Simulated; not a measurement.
A structure of Pd 18R (hcchhh) (a stacking that need not occur in nature) off equilibrium:

```xyz
18
Lattice="2.7900 0.0000 0.0000 -1.3950 2.4162 0.0000 0.0000 0.0000 41.0046" Properties=species:S:1:pos:R:3 pbc="T T T"
Pd     0.0000     0.0000     0.0000
Pd     0.0000     3.2216     2.2780
Pd     0.0000     1.6108     4.5561
Pd     0.0000     0.0000     6.8341
Pd     0.0000     1.6108     9.1121
Pd     0.0000     0.0000    11.3902
Pd     0.0000     1.6108    13.6682
Pd     0.0000     0.0000    15.9462
Pd     0.0000     3.2216    18.2243
Pd     0.0000     1.6108    20.5023
Pd     0.0000     3.2216    22.7803
Pd     0.0000     1.6108    25.0584
Pd     0.0000     3.2216    27.3364
Pd     0.0000     1.6108    29.6144
Pd     0.0000     0.0000    31.8925
Pd     0.0000     3.2216    34.1705
Pd     0.0000     0.0000    36.4485
Pd     0.0000     3.2216    38.7266
```

Level of theory: PBE (plane waves to 420 eV, PAW). No spin–orbit coupling. Its k-point mesh 27×27×3, Fermi–Dirac width 0.1 eV.

Problem. What forces act on the atoms (eV/Å, in the order given), and what is the pressure?

Solution. 
| atom | Fx | Fy | Fz |
|---|---|---|---|
| Pd1 | 0.000 | 0.000 | 0.059 |
| Pd2 | 0.000 | 0.000 | 0.071 |
| Pd3 | 0.000 | 0.000 | -0.071 |
| Pd4 | 0.000 | 0.000 | -0.059 |
| Pd5 | 0.000 | 0.000 | 0.001 |
| Pd6 | 0.000 | 0.000 | -0.001 |
| Pd7 | 0.000 | 0.000 | 0.059 |
| Pd8 | 0.000 | 0.000 | 0.071 |
| Pd9 | 0.000 | 0.000 | -0.071 |
| Pd10 | 0.000 | 0.000 | -0.059 |
| Pd11 | 0.000 | 0.000 | 0.001 |
| Pd12 | 0.000 | 0.000 | -0.001 |
| Pd13 | 0.000 | 0.000 | 0.059 |
| Pd14 | 0.000 | 0.000 | 0.071 |
| Pd15 | 0.000 | 0.000 | -0.071 |
| Pd16 | 0.000 | 0.000 | -0.059 |
| Pd17 | 0.000 | 0.000 | 0.001 |
| Pd18 | 0.000 | 0.000 | -0.001 |

Pressure: 0.52 GPa.
